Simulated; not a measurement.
# Step by step: surface energy of the Ga2O3(001) slab, the mean of its two faces

This concerns the surface energy of the Ga2O3(001) slab, the mean of its two faces. Reaction: 4 Ga2O3 (C2/m) → cell A.

A: a slab of Ga2O3 (C2/m) cut along (001), 20 atoms, oblique cell of 6.42 × 3.08 Å (19.2 Å²), symmetry C2/m, 10.3 Å thick under 16 Å of vacuum, in-plane vectors held at the crystal's; planes from bottom to top: (O | Ga2O | O) × 4; all atoms within 0.5 Å of the crystal's sites, so no reconstruction; spin state with PBE: run without spin.

Method: PAW, neutral cells at 0 K with nuclei at rest, on structures from PBE. The program runs with its default PAW set. Other levels take these structures. The lattices are those relaxed with PBE, so at other levels the solids can be strained. Larger cells are relaxed from a start prepared with the learned potential CHGNet till forces fall under 0.03 eV/Å, which some starts already meet. A dispersion term (D3(BJ), or D4 for r2SCAN) was computed beside these levels and is taken off wherever the name lacks it.

Total energies of the cells in eV, at zero smearing width. They compare only within one column; the weights balance every element.

| cell | atoms | weight | r2SCAN |
|---|---|---|---|
| A: Ga2O3(001) slab | 20 | +1 | -37150.64849 |
| Ga2O3 (C2/m) | 10 | −2 | -18577.72510 |

r2SCAN: (-37150.64849) − 2 × (-18577.72510) = 4.8017 eV; dividing by 2 × 19.200 Å² and converting at 16.022 J/m² per eV/Å² gives 2.00 J/m².
